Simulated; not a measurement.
Cell and atoms of liquid or glassy (it is in mid-quench) titania (Ti₄₈O₉₆): The frame is taken from the quench, at a set temperature of 1170 K (mean kinetic temperature of the ramp that ends there 1390 K), run with the CHGNet potential and a short-range wall. O atoms were pushed apart under 1.9 Å during the dynamics, to hinder bonds among them. The volume is set by the preparation, not predicted. It is a model cell: composition and starting density were chosen by hand, and all elements were melted together. The stretch lasted under a few ps.

```
TiO2
1.0
   12.31060     0.00000     0.00000
    0.00000    12.31060     0.00000
    0.00000     0.00000    12.31060
Ti O
48 96
Direct
  0.03573   0.42375   0.80156
  0.00346   0.10056   0.75371
  0.78748   0.59531   0.83698
  0.89921   0.03123   0.34291
  0.49561   0.54370   0.75496
  0.76334   0.32771   0.24770
  0.66712   0.44418   0.98883
  0.29036   0.13431   0.77316
  0.18277   0.12318   0.40969
  0.21906   0.44960   0.22032
  0.05598   0.07188   0.04417
  0.81529   0.43055   0.47939
  0.93257   0.74148   0.34327
  0.83442   0.80273   0.94764
  0.75026   0.61976   0.27514
  0.80676   0.30450   0.79792
  0.70014   0.88310   0.69315
  0.58095   0.19357   0.80636
  0.22538   0.70865   0.67500
  0.76253   0.07636   0.99413
  0.37202   0.50905   0.53264
  0.45060   0.95515   0.83853
  0.49439   0.91886   0.10679
  0.25455   0.89186   0.46247
  0.19101   0.29159   0.00009
  0.44365   0.11167   0.51513
  0.54478   0.29147   0.12762
  0.96058   0.34629   0.04717
  0.30963   0.70856   0.28596
  0.71507   0.12635   0.54457
  0.51358   0.63553   0.10016
  0.33272   0.14436   0.15674
  0.00544   0.26756   0.33536
  0.43411   0.29067   0.36616
  0.96536   0.64621   0.12890
  0.11007   0.38758   0.52083
  0.00338   0.61925   0.55641
  0.48756   0.51082   0.33092
  0.14177   0.80045   0.10726
  0.34986   0.72278   0.89431
  0.60567   0.35012   0.56678
  0.42382   0.35359   0.92530
  0.96418   0.84823   0.72198
  0.64168   0.07568   0.21533
  0.09136   0.70264   0.87681
  0.68505   0.65011   0.56323
  0.45573   0.76993   0.63626
  0.48938   0.93263   0.40428
  0.36409   0.81542   0.74770
  0.81593   0.84697   0.76749
  0.39548   0.27857   0.04809
  0.43314   0.24602   0.79248
  0.23597   0.14612   0.28519
  0.92150   0.23561   0.73487
  0.64933   0.52763   0.84813
  0.39834   0.47202   0.84240
  0.42828   0.86051   0.95854
  0.37130   0.58762   0.41488
  0.08269   0.68210   0.02244
  0.14333   0.14237   0.74229
  0.96580   0.99240   0.66491
  0.46952   0.42023   0.64142
  0.11418   0.24718   0.46803
  0.22630   0.41034   0.05651
  0.71065   0.79213   0.57051
  0.36963   0.00958   0.12047
  0.96422   0.47870   0.52688
  0.20980   0.58426   0.23310
  0.82322   0.33907   0.93854
  0.98435   0.81075   0.86927
  0.95717   0.74680   0.61628
  0.67131   0.36761   0.13634
  0.62613   0.98025   0.08493
  0.78433   0.94068   0.93845
  0.84081   0.08289   0.46568
  0.54412   0.47651   0.07015
  0.57822   0.04677   0.46713
  0.89821   0.44144   0.76261
  0.93783   0.89349   0.36873
  0.88727   0.11627   0.06969
  0.24122   0.44083   0.49936
  0.45684   0.18806   0.23572
  0.72879   0.04920   0.65502
  0.91250   0.30850   0.21692
  0.72030   0.70891   0.88923
  0.48770   0.68493   0.81095
  0.05886   0.33547   0.92232
  0.23719   0.64716   0.80956
  0.54923   0.97798   0.27940
  0.52460   0.78299   0.14589
  0.07721   0.93647   0.11098
  0.55026   0.87333   0.72285
  0.65317   0.60494   0.15202
  0.68417   0.47204   0.54974
  0.90255   0.59204   0.26553
  0.80132   0.06831   0.23082
  0.11028   0.37218   0.29244
  0.02202   0.65101   0.42407
  0.48215   0.42464   0.45361
  0.41675   0.60462   0.21316
  0.54059   0.35584   0.27066
  0.59066   0.31500   0.91898
  0.78291   0.75416   0.31980
  0.67904   0.20753   0.29390
  0.32883   0.02856   0.86179
  0.03361   0.74144   0.21410
  0.00558   0.47389   0.08231
  0.73842   0.26467   0.55314
  0.61683   0.16596   0.09193
  0.03950   0.55574   0.85517
  0.02997   0.11306   0.33928
  0.14115   0.98979   0.46195
  0.20403   0.80330   0.94306
  0.53745   0.62437   0.62570
  0.33271   0.38909   0.29910
  0.55549   0.04464   0.87754
  0.02395   0.08037   0.90549
  0.80972   0.60458   0.45995
  0.20942   0.12900   0.05192
  0.88064   0.76360   0.08056
  0.28979   0.79687   0.16163
  0.35969   0.09266   0.64983
  0.42609   0.81499   0.33259
  0.32957   0.21815   0.45777
  0.75334   0.13741   0.85109
  0.11136   0.38511   0.67821
  0.28480   0.80447   0.57264
  0.26624   0.25864   0.87357
  0.11549   0.80426   0.74215
  0.53687   0.25099   0.46276
  0.50569   0.85050   0.52863
  0.05921   0.23535   0.10847
  0.74723   0.62464   0.69177
  0.60500   0.59357   0.35836
  0.90433   0.31626   0.43640
  0.76532   0.44660   0.33111
  0.57131   0.18096   0.66811
  0.78040   0.54567   0.99909
  0.34717   0.61779   0.63751
  0.13142   0.61322   0.60028
  0.39815   0.63568   0.99313
  0.67814   0.33180   0.72603
  0.21157   0.80223   0.35999
  0.35466   0.01455   0.42362
```

The numbers are results of PBE, scalar-relativistic without spin-orbit coupling (plane waves to 420 eV, PAW), not measurements. Sampling: the zone centre alone; Fermi-Dirac width 0.1 eV; no spin polarisation.

Question: What static pressure (without the ions' kinetic part) does the frame have on this sampling and cutoff?

Answer: -2.2 kbar

Question: Predict the force on each atom.

Answer: 
```
atom     Fx     Fy     Fz
----  -----  -----  -----
Ti1    0.04  -1.24  -1.67
Ti2    0.11   3.39   0.87
Ti3   -2.88  -2.99   0.08
Ti4   -0.91   0.49  -0.03
Ti5    0.96   0.64   0.76
Ti6   -0.96  -2.23   0.28
Ti7    1.72   1.36  -0.70
Ti8    0.28   2.68   0.45
Ti9    0.18   0.16   1.67
Ti10   0.04  -3.35  -0.61
Ti11  -0.40   2.33   1.22
Ti12   1.63   2.27  -0.63
Ti13   0.35   0.60   0.57
Ti14  -1.01   1.93  -1.62
Ti15  -2.96  -1.16   1.04
Ti16   0.18  -0.73  -0.97
Ti17  -1.41   1.90  -2.60
Ti18  -0.24   0.25   0.19
Ti19  -0.66   0.23   0.42
Ti20   0.40   1.28  -0.69
Ti21  -0.28  -1.37   2.56
Ti22   0.78  -2.97   0.25
Ti23  -0.23  -1.67  -0.77
Ti24  -0.74   0.60  -1.49
Ti25  -1.87  -4.20  -1.62
Ti26  -1.58   3.54   3.04
Ti27  -1.64  -0.60   1.35
Ti28  -0.09  -1.18   0.48
Ti29   1.14   1.59  -1.01
Ti30  -0.97  -2.07  -3.26
Ti31  -0.63   0.42   1.39
Ti32  -1.29  -1.63  -0.77
Ti33  -0.06   1.29  -1.05
Ti34  -1.23   0.35  -1.56
Ti35  -0.39  -1.95  -0.85
Ti36  -0.38   0.45   3.13
Ti37  -3.92   0.34   0.27
Ti38   1.47   1.59  -1.49
Ti39   2.92   1.83  -1.43
Ti40   0.07   2.05  -0.46
Ti41  -2.26  -0.55   3.19
Ti42   0.52  -1.92  -4.16
Ti43   1.39   0.40  -2.67
Ti44   2.74   1.33   0.94
Ti45   3.38   0.55  -1.23
Ti46   1.27  -2.17  -0.38
Ti47  -0.24  -1.59   2.60
Ti48  -0.65  -3.30  -1.49
O49   -1.27   0.74   0.66
O50    0.17  -0.42   0.18
O51    0.37  -1.19   2.38
O52    1.06  -0.13   2.19
O53    1.36  -0.17  -3.32
O54    1.15  -2.03   0.02
O55   -0.85  -1.30  -0.35
O56    0.19   0.01   0.59
O57    1.16   0.83  -0.20
O58    0.30   1.79  -1.83
O59   -1.59  -1.10   2.88
O60   -0.22  -0.80  -0.93
O61    0.30  -1.44   0.92
O62    0.98   0.87   0.40
O63   -0.50   0.62   0.41
O64    1.08   2.40   2.57
O65   -0.12   2.06   0.94
O66    0.61   0.99   0.89
O67    0.08  -2.17   0.22
O68   -0.21   2.85   0.88
O69    0.24   0.36   2.41
O70   -3.06  -0.68   2.60
O71   -1.24   1.21   1.01
O72    4.14  -0.23  -0.95
O73    0.46  -0.33   0.21
O74    0.63  -1.09   1.31
O75   -0.93  -0.15  -0.31
O76   -2.10  -0.83  -2.53
O77   -0.68   0.72   1.45
O78   -2.08   0.36   0.11
O79    0.25  -1.70  -0.30
O80   -0.43  -0.87  -2.54
O81   -0.26  -0.11   0.30
O82   -0.46  -0.16   0.07
O83    0.36  -4.21   2.40
O84   -1.68   0.08  -0.24
O85    2.13   2.61   1.27
O86   -0.62  -1.93  -0.42
O87   -0.11  -0.41   0.48
O88   -0.39  -0.19   1.28
O89    0.55   0.11  -2.26
O90    0.02  -0.26  -0.93
O91    0.33  -0.33  -0.61
O92    1.59   0.45   0.66
O93    1.67   1.43   1.64
O94    0.03  -0.44  -0.37
O95   -0.12   0.91  -2.50
O96   -1.08  -2.17   1.30
O97   -0.78   0.00   0.75
O98    0.58   2.17  -2.99
O99   -0.04   0.37  -0.30
O100   1.10  -0.40   0.16
O101  -0.86   2.44   0.08
O102  -1.67   0.91   1.40
O103  -0.18   0.07  -0.70
O104   0.75   0.92  -0.34
O105  -1.12   0.39   0.05
O106   0.76   0.43   0.54
O107  -0.94   1.08   0.72
O108   0.45   3.33  -0.93
O109   0.59   0.75  -0.65
O110   0.41   3.00   0.23
O111  -0.49   1.13  -0.80
O112   1.19  -0.58   0.77
O113   0.11  -0.82   1.23
O114   1.58   1.62  -2.16
O115  -0.06   0.74  -0.82
O116  -0.25   1.11  -0.75
O117  -0.09  -0.96  -0.73
O118  -0.95  -0.46   1.02
O119   0.21   0.85   0.24
O120  -0.38  -1.18  -0.33
O121  -2.35  -1.33   0.26
O122   1.34  -0.50  -2.20
O123  -1.25  -0.28   0.89
O124   1.36  -1.63   0.23
O125  -0.49   1.26   2.07
O126   0.04   0.09  -1.97
O127   0.44   0.46  -0.54
O128  -0.32   1.38   1.36
O129   0.47  -0.89  -0.86
O130   0.54  -2.36   1.51
O131  -0.25  -0.02  -0.60
O132   0.13   0.79  -1.96
O133   1.05  -0.20   0.16
O134  -0.43  -0.45   0.23
O135   0.75  -1.07  -1.40
O136  -0.12   0.18   0.94
O137  -0.33  -0.99  -3.01
O138   0.58  -1.09  -1.17
O139   0.43  -0.27  -0.03
O140   3.71   0.11   1.79
O141   0.52  -0.17   1.06
O142   0.15   0.13   0.99
O143  -0.12  -0.95   0.02
O144   1.37  -0.58   0.92
```
(forces in eV/Å)
